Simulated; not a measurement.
Starting geometry of a relaxation of a model of amorphous Zr₂₀O₄₃Sc₂, as a machine-learned potential (CHGNet) left it. It is a model cell: composition and starting density were chosen by hand, and all elements were melted together.

```xyz
65
Lattice="9.4192 0.0000 0.0000 0.0000 9.4192 0.0000 0.0000 0.0000 9.4192" Properties=species:S:1:pos:R:3 pbc="T T T"
Zr     2.9853     1.6387     2.0278
Zr     0.0010     8.0671     0.2886
Zr     3.1589     7.8053     2.5940
Zr     4.7133     4.6521     1.0452
Zr     2.1627     1.7436     5.1714
Zr     8.8501     1.4274     2.8973
Zr     0.1532     9.0121     6.6396
Zr     3.3288     0.1564     7.9081
Zr     7.0394     6.4651     2.0098
Zr     6.1153     0.7394     1.0077
Zr     0.2606     2.0135     9.2420
Zr     8.3285     5.0964     8.3653
Zr     5.7782     2.9726     3.8337
Zr     2.7252     6.1592     8.6078
Zr     5.9779     9.2154     4.8197
Zr     8.4400     2.8699     5.8703
Zr     4.4787     5.9455     4.9185
Zr     1.3025     5.5059     5.6026
Zr     5.2304     2.9734     7.3015
Zr     6.2171     7.8746     7.7621
O      5.0993     4.0580     5.5081
O      6.8396     7.6914     3.6432
O      1.1194     3.5293     5.0588
O      4.3421     7.9581     4.3143
O      4.1952     9.4136     1.6353
O      6.4980     0.9607     3.1338
O      7.5350     8.6771     6.0319
O      8.6686     5.8089     3.2529
O      7.8919     3.0669     3.8621
O      4.3630     4.4935     8.4003
O      5.0429     9.1616     6.6662
O      6.0468     6.5417     6.1922
O      7.8784     1.8378     1.0327
O      2.2250     1.2861     0.0267
O      8.5521     4.9482     6.1041
O      0.0174     3.9687     0.2433
O      8.7905     6.2286     0.8261
O      6.3997     1.8685     5.6350
O      6.5747     5.2031     0.3290
O      9.4017     1.0238     4.9345
O      5.1854     1.3208     8.7074
O      2.6490     4.7626     0.8616
O      0.3572     7.3168     5.4534
O      5.7702     4.9507     3.1311
O      3.6972     2.3226     3.9206
O      1.0431     5.4264     7.7405
O      0.4916     2.0761     7.1922
O      6.7949     8.2414     0.5421
O      8.2326     7.1489     7.9387
O      2.2179     0.2711     3.3222
O      2.5354     5.9797     3.8132
O      4.2218     7.6668     8.4880
O      8.7755     0.2353     8.4949
O      4.9434     2.6900     1.7238
O      4.6312     6.6371     1.7225
O      1.7498     7.0907     1.2087
O      1.5756     8.1337     8.2515
O      1.0085     2.5061     2.1289
O      9.1666     9.0698     1.9926
O      2.1609     9.3846     6.2036
O      7.3311     3.3290     7.6789
O      3.1304     6.0022     6.4407
O      3.4528     2.0419     6.7957
Sc     7.9089     6.6302     5.0419
Sc     0.8156     5.1306     1.8696
```

The numbers are results of PBE, scalar-relativistic without spin-orbit coupling (plane waves to 420 eV, PAW), not measurements. Sampling: the zone centre alone; Fermi-Dirac width 0.02 eV; no spin polarisation. The cell may change its shape at fixed volume.

Cut-offs for bonds: Zr-Zr 3.41 Å, Zr-O 2.80 Å, Zr-Sc 3.41 Å, O-O 1.58 Å, O-Sc 2.60 Å, Sc-Sc 3.41 Å. Two cations that share two anions don't count as bonded, nor two that share one unless they lie closer than Zr-Zr 3.32 Å, Zr-Sc 3.32 Å, Sc-Sc 3.32 Å.

**Question.** What does the relaxation do?

**Answer.** The energy falls by 16 meV/atom in 18 steps, and the largest force component goes from 0.54 to 0.025 eV/Å. The run converged. Stress components of up to 0.7 GPa stay. Mean coordination at one set of cut-offs (metal atoms count anions alone where O, N, F or Cl are present): Zr 6.50 to 6.45, O 3.28 to 3.26, Sc 5.50 to 5.50.

**Question.** Which 12 atoms move most, and how (Å, apart from the cell's own change and a common shift)?

**Answer.** 
```csv
atom,dx,dy,dz
O51,-0.07,-0.31,0.14
O45,0.11,-0.28,0.09
Zr3,0.11,0.23,-0.15
O44,-0.21,-0.07,0.13
Zr9,0.02,0.19,-0.11
O39,0.11,-0.10,0.16
O23,0.04,-0.11,0.16
O56,0.12,0.11,-0.11
O47,-0.09,-0.15,0.03
O50,-0.09,0.08,-0.12
O46,0.06,0.06,0.14
Zr14,0.16,-0.02,0.02
```
